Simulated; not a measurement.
Base system: Hf in the hcp (Mg type) structure (space group P6_3/mmc, No. 194; a = 3.198 Å, c = 5.047 Å).

Calculations: plane-wave PAW DFT at the r2SCAN level (unnamed code 500 eV), no SOC.

For the base:

The lattice parameter a is 319.8 pm.

It is then changed as follows: full substitution Hf → Yb; the structure is relaxed again.

Q: How does this affect the lattice parameter a?

A: The lattice parameter a goes up by 45.85 pm to 365.6 pm.

The state of the 4f shell was not checked for lower solutions. No phonon test of stability was made. Starting moments died away, wholly or in part, for Hf → Yb; another magnetic solution may exist. All final runs are without spin polarisation. This is not the structure that Yb has at room temperature and ambient pressure.
